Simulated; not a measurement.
A geometry from early in the relaxation of Al on the 1x1 (10-10) surface of wurtzite ZnO (cut with top plane O + Zn), one in a 2x1 cell, started at the site 'top Zn'.

Host crystal: wurtzite ZnO, with a band gap (PBE, scalar-relativistic without spin-orbit coupling).

```yaml
crystal:
  lattice:
    - [6.55898, 0.00000, 0.00000]
    - [0.00000, 5.29379, 0.00000]
    - [0.00000, 0.00000, 28.50000]
  atoms:
    - { symbol: O, position: [0.25000, 0.37743, 0.33452] }
    - { symbol: O, position: [0.75000, 0.37743, 0.33452] }
    - { symbol: Zn, position: [0.25000, 0.03125, 0.34633] }
    - { symbol: Zn, position: [0.75000, 0.03125, 0.34633] }
    - { symbol: O, position: [0.00000, 0.87215, 0.36753] }
    - { symbol: O, position: [0.50000, 0.87215, 0.36753] }
    - { symbol: Zn, position: [0.00000, 0.49479, 0.36289] }
    - { symbol: Zn, position: [0.50000, 0.49479, 0.36289] }
    - { symbol: O, position: [0.00000, 0.37176, 0.43285] }
    - { symbol: O, position: [0.50000, 0.37176, 0.43285] }
    - { symbol: Zn, position: [0.00000, 0.99599, 0.43628] }
    - { symbol: Zn, position: [0.50000, 0.99599, 0.43628] }
    - { symbol: O, position: [0.25000, 0.87015, 0.46746] }
    - { symbol: O, position: [0.75000, 0.87015, 0.46746] }
    - { symbol: Zn, position: [0.25000, 0.49048, 0.46515] }
    - { symbol: Zn, position: [0.75000, 0.49048, 0.46515] }
    - { symbol: O, position: [0.25000, 0.37014, 0.53254] }
    - { symbol: O, position: [0.75000, 0.37014, 0.53254] }
    - { symbol: Zn, position: [0.25000, 0.99048, 0.53485] }
    - { symbol: Zn, position: [0.75000, 0.99048, 0.53485] }
    - { symbol: O, position: [0.00000, 0.87176, 0.56715] }
    - { symbol: O, position: [0.50000, 0.87176, 0.56715] }
    - { symbol: Zn, position: [0.00000, 0.49599, 0.56372] }
    - { symbol: Zn, position: [0.50000, 0.49599, 0.56372] }
    - { symbol: O, position: [0.00000, 0.37215, 0.63247] }
    - { symbol: O, position: [0.50000, 0.37215, 0.63247] }
    - { symbol: Zn, position: [0.00000, 0.99479, 0.63711] }
    - { symbol: Zn, position: [0.50000, 0.99479, 0.63711] }
    - { symbol: O, position: [0.25000, 0.87743, 0.66548] }
    - { symbol: O, position: [0.75000, 0.87743, 0.66548] }
    - { symbol: Zn, position: [0.25000, 0.53125, 0.65367] }
    - { symbol: Zn, position: [0.75000, 0.53125, 0.65367] }
    - { symbol: Al, position: [0.25000, 0.53125, 0.74127] }
```

Slab: 33 atoms, 9.4 Å thick at the start under the adsorbate (thin: gaps and levels are the slab's own); k 3x4x1, smearing 0.01 eV, dipole-corrected; one frame; symmetry of the start imposed; spin-polarised, no spin-orbit, no U, no dispersion correction.

Which of the free atoms feel forces over three tenths of the largest in PBE, and what are they? Held atoms (counted from 1): 1, 2, 3, 4, 5, 6, 7, 8, 9, 10, 11, 12, 13, 14, 15, 16.



| atom | Fx (eV/Å) | Fy | Fz |
|---|---|---|---|
| Zn31 | 0.00 | -1.00 | -0.07 |
| O29 | 0.00 | 0.36 | 0.61 |
| Al33 | 0.00 | 0.46 | 0.41 |
| Zn27 | -0.13 | 0.22 | -0.32 |
| Zn28 | 0.13 | 0.22 | -0.32 |
| O25 | -0.28 | -0.05 | -0.26 |
| O26 | 0.28 | -0.05 | -0.26 |
| O30 | 0.00 | -0.01 | 0.32 |
